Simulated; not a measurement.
```xyz
15
Lattice="2.4883 0.0000 0.0000 -1.2442 2.1550 0.0000 0.0000 0.0000 30.5504" Properties=species:S:1:pos:R:3 pbc="T T T"
Ni     0.0000     0.0000     0.0007
Ni     0.0000     2.8733     2.0402
Ni     0.0000     1.4366     4.0699
Ni     0.0000     0.0000     6.1094
Ni     0.0000     1.4366     8.1468
Ni     0.0000     2.8733    10.1841
Ni     0.0000     1.4366    12.2237
Ni     0.0000     0.0000    14.2533
Ni     0.0000     2.8733    16.2929
Ni     0.0000     0.0000    18.3302
Ni     0.0000     1.4366    20.3676
Ni     0.0000     0.0000    22.4072
Ni     0.0000     2.8733    24.4368
Ni     0.0000     1.4366    26.4763
Ni     0.0000     2.8733    28.5137
```
Starting moments (μB, in the order of the record's atoms Ni Ni Ni Ni Ni Ni Ni Ni Ni Ni Ni Ni Ni Ni Ni): 0.7 0.7 0.7 0.7 0.7 0.7 0.7 0.7 0.7 0.7 0.7 0.7 0.7 0.7 0.7.

Level of theory: PBE (plane waves to 420 eV, PAW). Scalar-relativistic, without spin–orbit coupling. Its k-point mesh 27×27×3, Fermi–Dirac width 0.1 eV.

Problem. Which polytype is this, and how does it compare with the cubic form?

Solution. Ni 15R (hcchc), stacking ACBABCBACABACBC, hexagonality 40 %, space group R-3m (a stacking that need not occur in nature; started ferromagnetic); +10 meV/atom against 3C, layer spacing over a = 0.8185 (ideal 0.8165).
